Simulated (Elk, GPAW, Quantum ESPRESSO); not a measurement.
**One structure in several programs: EuO (Fm-3m, 2 atoms in the cell)**

Self-consistent single point.

```
CELL_PARAMETERS angstrom
      0.00000     2.54156     2.54156
      2.54156     0.00000     2.54156
      2.54156     2.54156     0.00000
ATOMIC_POSITIONS crystal
  Eu 0.00000 0.00000 0.00000
  O  0.50000 0.50000 0.50000
```
Moments meant for the start (each program seeds them in its own way; μB, in the order of the atoms Eu O): 7.0 0.0.

All programs got the same cell, k-point mesh and kind of occupations, and the same starting moments (in Quantum ESPRESSO's words: occupations = smearing; smearing = gaussian; degauss = 0.0036749 Ry; nspin = 2; K_POINTS = automatic 15 15 15 0 0 0); potentials, basis and cutoffs are each program's usual ones.

```json
[
 {"code": "Quantum ESPRESSO", "model": "LDA (PZ), SSSP 1.1.2 efficiency (PBE) pseudopotentials", "size of the net moment (μB/atom)": "3.43", "cutoff": "55 Ry"},
 {"code": "GPAW", "model": "LDA (Perdew-Wang 92), GPAW PAW datasets LDA (gpaw-data 1.0.1)", "size of the net moment (μB/atom)": "3.46", "cutoff": "900 eV"},
 {"code": "Elk", "model": "LDA (PW92), all-electron FP-LAPW, Elk's shipped species files, APW+lo basis with extra local orbitals", "size of the net moment (μB/atom)": "3.47", "cutoff": "rgkmax 8"}
]
```

The spread over the programs that give each value: size of the net moment within 0.04 μB/atom.

The starting cell comes from a database of computed structures (which also holds hypothetical and non-ambient phases and stackings), without a prior relaxation at this level. On Quantum ESPRESSO's run: Spin-orbit coupling is off. With one magnetic atom in the cell only a parallel order is possible. With U or open f shells several self-consistent states can exist. The f electrons are in the valence without U or exact exchange, which can misplace them near the Fermi level. Spin-orbit terms, which matter for f shells, are left out. In the base run, with a pressure of about -11 GPa the cell is away from its equilibrium volume at this level.

Why do the programs differ, and what cannot be compared?

Differences of this kind can come from the potentials, where these differ, and from what each basis and cutoff leave unconverged. The zero of total energies and Fermi levels follows the potentials and each program's conventions, so they are not compared here. Elk treats all electrons, but the usual bases taken here (sphere radii, linearisation, local orbitals, empty states) were not tested for convergence, so the values are no reference for the others. The pressure of GPAW is left out: its cutoff lies under the one at which its stress was checked. The same LDA comes in different parametrisations, which differ slightly. Site moments depend on each program's spheres or projections; the total moment of the cell does not.

Left out of this page: unnamed code (with a known weakness of the program).
